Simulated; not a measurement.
Band offset of LiBr/NaCl (110) on BaO by the potential line-up, from a (110) superlattice of 7 layers of LiBr and 7 of NaCl (both in the rock salt type), in-plane lattice that of BaO; the cell holds Li7Br7Na7Cl7. Offsets are the edge of NaCl less that of LiBr.

Methods: PBE (plane waves to 420 eV, PAW); HSE06 (plane waves to 420 eV, PAW); HSE06 with spin-orbit coupling (plane waves to 420 eV, PAW). Geometries and values that name no level are of the first. Values not marked SOC have no spin–orbit coupling; PBE gaps are too small against experiment. Its k-point mesh 6×4×1, Fermi–Dirac width 0.01 eV. HSE06 ran on meshes of its own (4×3×1, 5×4×5); its edges and gaps are taken over the mesh and over extra points off it, mostly where PBE has its edges.

```
quantity (eV)                                          LiBr    NaCl
---------------------------------------------------  ------  ------
valence edge over the bulk's mean potential (HSE06)  -0.195  -1.911
conduction edge over the same (HSE06)                 5.810   4.481
```

In the superlattice the mean electrostatic potential energy in NaCl lies +0.466 eV against that in LiBr (PBE).

Q: Work out the offsets and the type of alignment.

A: Valence: -1.911 − (-0.195) + (+0.466) = -1.250 eV. Conduction: 4.481 − (5.810) + (+0.466) = -0.863 eV. The junction is type II (staggered).
